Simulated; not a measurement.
Starting geometry of a relaxation of a model of amorphous Si20B4O46, as a machine-learned potential (CHGNet) left it. It is a model cell: composition and starting density were chosen by hand, and all elements were melted together.

```xyz
70
Lattice="10.2093 0.0000 0.0000 0.0000 10.2093 0.0000 0.0000 0.0000 10.2093" Properties=species:S:1:pos:R:3 pbc="T T T"
Si     3.1547     2.1325     2.3053
Si     9.4365     7.9934     1.2947
Si     5.2945     5.8822     8.7503
Si     0.9891     5.5349     1.1803
Si     8.3973     9.3224     8.0531
Si     6.7060     7.8702    10.0411
Si     3.1380     1.0553     9.8124
Si     1.7989     5.3157     6.3360
Si     0.0945     2.7029     2.0128
Si     5.7105     3.8756     6.3467
Si     2.8632     6.5507     3.5779
Si     4.1583     8.5185     9.2755
Si     8.2362     7.9201     4.0280
Si     3.3354     4.0376     0.0944
Si     9.0906     2.4790     4.7813
Si     5.6151     6.3389     4.3574
Si     9.2097     6.7413     6.7549
Si     3.9410     1.4410     5.2566
Si     3.8039     8.5454     5.3905
Si     0.0720     0.4793    10.0733
B      7.8304     0.0863     5.3282
B      1.4761     2.4537     5.9717
B      2.7425     7.4079     7.7464
B      8.0953     4.3377     6.3694
O      6.7127     6.3121     9.4849
O      1.9543     6.2674     2.2773
O      7.8947     1.4309     5.0922
O      7.6563     9.4384     4.2585
O      7.0162     6.8684     3.7084
O      5.1702     8.2612     0.3589
O      4.4295     5.1646     9.9309
O      2.2677     5.6586     4.8155
O      8.0553     5.5932     6.9359
O      1.8843     4.8015     0.0187
O      9.8855     1.8460     0.6817
O      3.9471     1.8686     3.6812
O      8.8442     4.0372     5.2574
O      4.8797     2.5152     6.0529
O      4.8576     7.4037     8.2120
O      0.2365     2.0324     5.5694
O      5.0827     7.5035     5.3948
O      7.9135     9.8523     6.6141
O      9.2193     2.4179     3.1702
O      1.5859     0.6690     9.5103
O      9.0363     7.4822     5.3478
O     10.1973     6.7020     0.6376
O      9.4211     7.9052     2.9127
O      4.3834    10.0749     5.3496
O      3.6233     3.5518     1.6390
O      5.1904     4.8063     7.5601
O      0.3600     5.9062     6.7259
O      9.2070     7.8949     7.9090
O      2.4546     1.5000     5.9060
O      2.8695     8.3414     6.7218
O      4.4206     6.1385     3.2525
O      0.0840     4.3186     1.7915
O      1.7836     3.7005     6.4710
O      7.2035     3.4034     6.8314
O      1.5462     2.1995     2.5785
O     10.1648     9.3765     0.8305
O      7.8432     7.9877     0.9589
O      2.8905     8.1293     4.0726
O      2.7249     6.0533     7.4698
O      2.6347     7.8929     9.0660
O      9.3006     0.2537     8.7897
O      7.0549     9.0132     8.9181
O      5.8293     4.8642     5.0405
O      3.4408     0.9385     1.2184
O      3.3804     2.6440     9.3966
O      4.0764    10.1510     9.0463
```

Method: PBE, scalar-relativistic without spin-orbit coupling (plane waves to 420 eV, PAW). Sampling: the zone centre alone; Fermi-Dirac width 0.02 eV; no spin polarisation. The cell may change its volume and shape.

Neighbours within Si-Si 2.60 Å, Si-B 2.28 Å, Si-O 1.90 Å, B-B 1.97 Å, B-O 1.80 Å, O-O 1.58 Å count as bonded. Two cations that share two anions don't count as bonded, nor two that share one unless they lie closer than Si-Si 2.38 Å, Si-B 2.09 Å, B-B 1.80 Å.

Task: What does the relaxation do?

Result: The energy falls by 22 meV/atom in 18 steps, and the largest force component goes from 0.43 to 0.009 eV/Å. The run converged. The volume changes by +6.7 %, to 1135.3 Å³ (the energy change holds a step of up to some meV/atom where a fresh plane-wave basis is taken at the new cell). Stress components of up to 0.1 GPa stay. Mean coordination at one set of cut-offs (metal atoms count anions alone where O, N, F or Cl are present): Si 4.00 to 4.00, B 3.00 to 3.00, O 2.00 to 2.00.

Task: Which 6 atoms move most, and how (Å, apart from the cell's own change and a common shift)?

Result: 
```csv
atom,dx,dy,dz
O51,0.17,0.52,-0.79
O33,0.64,-0.20,0.21
O45,-0.56,-0.32,-0.03
O57,-0.48,0.17,0.01
O53,0.09,0.42,-0.05
O58,-0.05,0.25,-0.33
```
